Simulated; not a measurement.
A structure of Si 3C slid on a glide plane off equilibrium:

```yaml
crystal:
  lattice:
    - [3.86787, 0.00000, 0.00000]
    - [-1.93394, 3.34968, 0.00000]
    - [0.00000, 2.79140, 18.94864]
  atoms:
    - { symbol: Si, position: [0.00000, 0.00000, 0.00000] }
    - { symbol: Si, position: [0.94792, 0.89583, 0.12500] }
    - { symbol: Si, position: [0.26389, 0.52778, 0.16667] }
    - { symbol: Si, position: [0.21181, 0.42361, 0.29167] }
    - { symbol: Si, position: [0.52778, 0.05556, 0.33333] }
    - { symbol: Si, position: [0.47570, 0.95139, 0.45833] }
    - { symbol: Si, position: [0.79167, 0.58333, 0.50000] }
    - { symbol: Si, position: [0.73958, 0.47917, 0.62500] }
    - { symbol: Si, position: [0.05556, 0.11111, 0.66667] }
    - { symbol: Si, position: [0.00347, 0.00695, 0.79167] }
    - { symbol: Si, position: [0.31944, 0.63889, 0.83333] }
    - { symbol: Si, position: [0.26736, 0.53472, 0.95833] }
```

Level of theory: PBE (plane waves to 420 eV, PAW). Scalar-relativistic, without spin–orbit coupling. Its k-point mesh 9×9×2, Fermi–Dirac width 0.01 eV.

Q: What forces act on the atoms (eV/Å, in the order given)?

A: 
| atom | Fx | Fy | Fz |
|---|---|---|---|
| Si1 | 0.000 | -11.572 | 4.458 |
| Si2 | 0.000 | -0.017 | 0.004 |
| Si3 | 0.000 | -0.030 | 0.005 |
| Si4 | 0.000 | -0.009 | -0.011 |
| Si5 | 0.000 | 0.002 | -0.004 |
| Si6 | 0.000 | -0.001 | 0.001 |
| Si7 | 0.000 | 0.001 | -0.001 |
| Si8 | 0.000 | -0.002 | 0.004 |
| Si9 | 0.000 | 0.009 | 0.011 |
| Si10 | 0.000 | 0.030 | -0.005 |
| Si11 | 0.000 | 0.017 | -0.004 |
| Si12 | 0.000 | 11.572 | -4.458 |
